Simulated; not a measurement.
Step 3 of the relaxation of Mg on the Li site + Li vacancy in ferroelectric LiNbO3, charge 0: positions (Å) and forces (eV/Å). Calculation: PBE, PAW (plane waves to 420 eV). 2×2×2 Γ-centred k-points, no spin polarisation. The relaxation began from host sites, with small random moves.

```
119
Lattice="-5.1906 8.9903 0.0000 10.3811 0.0000 0.0000 0.0000 0.0000 -14.0147" Properties=species:S:1:pos:R:3:forces:R:3 pbc="T T T"
Mg    -0.0239     0.0498    -3.0717    0.1480   -0.3586    0.4141
Li    -0.0081     0.0041   -10.0633   -0.0033   -0.0012   -0.0030
Li     2.5983     1.4993   -12.3871    0.0131    0.0018   -0.0156
Li     0.0134     3.0032    -0.7471    0.0140   -0.0357   -0.0100
Li    -0.0179     2.9969    -7.7309   -0.0081   -0.0218    0.0043
Nb     0.0106     0.0094    -6.9998   -0.1918    0.0812    0.0471
Nb     0.0006    -0.0016   -13.9929    0.0703    0.0937   -0.0605
Nb     2.6623     1.5135    -2.3280   -0.1366    0.1059   -0.3171
Nb     2.5937     1.4962    -9.3199   -0.0312   -0.0599   -0.1053
Nb     0.0608     3.0208    -4.6883   -0.0623   -0.1355    0.0845
Nb     0.0025     2.9988   -11.6693   -0.0170    0.0061   -0.0541
O      1.9136    -0.0212    -3.7168   -0.1605    0.2440    0.0672
O      3.2268     0.0409   -10.7886    0.0088   -0.0218    0.0037
O      1.5740     0.1689    -8.4512    0.0153    0.0260   -0.0048
O      3.5897     0.1747    -1.4285    0.1791   -0.1471    0.1374
O      0.9367     1.2563    -1.5089   -0.0759   -0.0170    0.0340
O      4.2474     1.2812    -8.4495    0.0046   -0.0024    0.0298
O     -0.6417     1.5418   -13.1456   -0.0281    0.0543    0.0624
O      0.5325     1.5513    -6.1146   -0.0194   -0.0405   -0.1154
O      1.0080     1.6724   -10.7965    0.0318   -0.0174    0.0537
O      4.2173     1.6695    -3.7134   -0.0692   -0.0739    0.0517
O      1.6125     2.8149    -3.7184    0.2147   -0.0102    0.1382
O      3.5374     2.7815   -10.7891   -0.0370   -0.0270    0.0469
O      1.9459     3.0357    -8.4658   -0.0002    0.1059    0.1329
O      3.2488     3.0421    -1.4277    0.0202   -0.0073    0.0405
O     -1.5970     3.1725    -6.1120   -0.1190    0.0569   -0.0607
O      1.5894     3.1703   -13.1324   -0.0291    0.0350    0.0033
O     -0.9372     4.2848   -13.1318   -0.0022    0.0169    0.0136
O      0.9469     4.2759    -6.1134   -0.0430   -0.0241    0.0357
Li     5.2149    -0.0328    -3.0717    0.0134    0.0212    0.0579
Li     5.1836    -0.0023   -10.0599    0.0012   -0.0172   -0.0161
Li     7.8063     1.4861    -5.4138    0.0193    0.0542    0.0088
Li     7.7836     1.5107   -12.3853    0.0071   -0.0123   -0.0125
Li     5.2014     2.9996    -0.6988   -0.0251   -0.0040    0.0428
Li     5.1866     3.0005    -7.7261    0.0176    0.0146   -0.0066
Nb     5.1853    -0.0107    -7.0096   -0.2127    0.0273    0.0263
Nb     5.2089    -0.0093   -13.9908   -0.2121   -0.0539   -0.1332
Nb     7.7487     1.5401    -2.3484   -0.1441    0.0331    0.0376
Nb     7.7785     1.4929    -9.3358   -0.0733    0.0087   -0.0307
Nb     5.1658     2.9718    -4.6743   -0.1900   -0.1062   -0.1947
Nb     5.1881     3.0010   -11.6646   -0.0178   -0.0370   -0.1276
O      7.1483     0.0288    -3.7801   -0.0166   -0.0115   -0.0630
O      8.4293     0.0436   -10.8006    0.0005   -0.0294    0.0013
O      6.7669     0.1623    -8.4562    0.0626    0.0277   -0.0327
O      8.8107     0.1851    -1.4989    0.0809    0.0010   -0.1080
O      6.1228     1.2857    -1.4424    0.1164    0.0376   -0.0293
O      9.4307     1.2873    -8.4770    0.0710   -0.0356    0.0635
O      4.5516     1.5279   -13.1307    0.0066    0.1035    0.0772
O      5.8205     1.5143    -6.1048   -0.0247    0.0856    0.0522
O      6.1969     1.6670   -10.8013    0.0340   -0.0204    0.0415
O      9.3844     1.6464    -3.7743    0.0702    0.2422   -0.2243
O      6.8425     2.7794    -3.7995    0.1540   -0.0440    0.1252
O      8.7274     2.7854   -10.8014    0.0075   -0.0091   -0.0027
O      7.1315     3.0289    -8.4656   -0.0084   -0.0063    0.0069
O      8.4242     3.0428    -1.4505    0.0050   -0.0007   -0.0060
O      3.6668     3.2414    -6.1406    0.1812   -0.1266    0.1120
O      6.7779     3.1726   -13.1312   -0.0120    0.0186    0.0041
O      4.2449     4.2854   -13.1265    0.0313   -0.0062    0.0285
O      6.1323     4.2717    -6.1038    0.1146    0.0396   -0.0696
Li    -2.5933     4.5172    -3.1031    0.0248    0.0101   -0.0432
Li    -2.5950     4.4921   -10.0582   -0.0097   -0.0025    0.0084
Li    -0.0082     5.9779    -5.4005   -0.0195    0.0159   -0.0113
Li    -0.0011     6.0025   -12.3947    0.0002   -0.0123   -0.0062
Li    -2.6113     7.4857    -0.7263    0.0317    0.0344   -0.0079
Li    -2.5965     7.4789    -7.7130    0.0232   -0.0052   -0.0173
Nb    -2.6005     4.4873    -6.9921   -0.0537   -0.1484    0.0975
Nb    -2.5889     4.5000   -14.0021   -0.0149   -0.0084    0.0492
Nb    -0.0138     5.9944    -2.3410    0.1744   -0.0405    0.1616
Nb     0.0040     5.9831    -9.3306   -0.0466    0.0378    0.0026
Nb    -2.5666     7.5338    -4.6835   -0.0973   -0.2936    0.0481
Nb    -2.5926     7.4862   -11.6679   -0.0070    0.0408    0.0198
O     -0.6370     4.5459    -3.7935   -0.0520    0.0191   -0.0028
O      0.6459     4.5383   -10.7966   -0.0025   -0.0102   -0.0076
O     -1.0130     4.6605    -8.4616    0.0324   -0.0050   -0.0092
O      1.0225     4.6841    -1.4477   -0.0482    0.0322   -0.0359
O     -1.6567     5.7773    -1.4470    0.0164    0.0232   -0.0312
O      1.6538     5.7872    -8.4630    0.0356   -0.0190    0.0491
O     -3.2424     6.0417   -13.1316    0.0030   -0.0378   -0.0477
O     -1.9552     6.0084    -6.1171    0.0054    0.0606    0.0951
O     -1.5862     6.1623   -10.7958   -0.0227    0.0112   -0.0100
O      1.5951     6.1722    -3.7909   -0.0368   -0.0542    0.0411
O     -0.9257     7.2843    -3.7690   -0.1417    0.0561   -0.1186
O      0.9379     7.2860   -10.7975    0.0037   -0.0208   -0.0006
O     -0.6451     7.5287    -8.4707    0.0088   -0.0202   -0.0215
O      0.6348     7.5362    -1.4438   -0.0300   -0.0657   -0.0823
O     -4.1867     7.6770    -6.1111    0.0795   -0.0565    0.0777
O     -1.0138     7.6626   -13.1231    0.0509    0.0069    0.0340
O     -3.5363     8.7885   -13.1364    0.0083   -0.0399    0.0232
O     -1.6247     8.6531    -6.1262    0.1428    0.0852   -0.1762
Li     2.6045     4.5174    -3.0406   -0.0612    0.0127    0.0067
Li     2.5967     4.4937   -10.0632    0.0092   -0.0003    0.0032
Li     5.2026     5.9857    -5.3748    0.0487    0.0135   -0.0458
Li     5.1858     5.9930   -12.3997    0.0113   -0.0099    0.0020
Li     2.5955     7.4963    -0.7397    0.0133   -0.0075   -0.0294
Li     2.5972     7.4841    -7.7342    0.0113    0.0153   -0.0082
Nb     2.6172     4.4818    -6.9965   -0.0133    0.1727   -0.2267
Nb     2.5905     4.5092   -14.0023    0.0021   -0.0138   -0.0225
Nb     5.2065     5.9581    -2.3571    0.0236   -0.1100    0.0736
Nb     5.1892     6.0011    -9.3331    0.0681    0.0657   -0.0635
Nb     2.5734     7.4929    -4.7064   -0.0041    0.0170    0.1906
Nb     2.5922     7.4891   -11.6631   -0.0209    0.0472   -0.0441
O      4.5398     4.5233    -3.7848    0.0051    0.1220    0.0666
O      5.8354     4.5347   -10.7986    0.0063    0.0379    0.0372
O      4.1765     4.6681    -8.4771   -0.1102   -0.0606    0.0925
O      6.2112     4.6573    -1.4508   -0.0594    0.0721   -0.0352
O      3.5545     5.7796    -1.4567    0.0015   -0.0383   -0.0198
O      6.8386     5.7762    -8.4603   -0.0207    0.0624   -0.0071
O      1.9516     6.0503   -13.1320   -0.0100   -0.0218    0.0156
O      3.2395     6.0410    -6.1200   -0.0194   -0.1241   -0.0580
O      3.5995     6.1603   -10.8012    0.0484   -0.0007    0.0215
O      6.7696     6.1734    -3.8045    0.0716    0.0264   -0.0535
O      4.2644     7.3106    -3.7856   -0.0520    0.1760   -0.0743
O      6.1269     7.2811   -10.7992    0.0008   -0.0144    0.0118
O      4.5335     7.5319    -8.4625    0.0140   -0.0317   -0.0072
O      5.8174     7.5463    -1.4889   -0.0631    0.0242   -0.0809
O      1.0160     7.6533    -6.1255    0.0849   -0.0603    0.0483
O      4.1837     7.6617   -13.1371   -0.0145   -0.0224    0.0109
O      1.6716     8.7846   -13.1315    0.0383    0.0008    0.0395
O      3.5241     8.7691    -6.1081    0.1880    0.0362   -0.2053
```

The cell's energy here lies 0.11 eV above the relaxed end, reached after 8 steps.
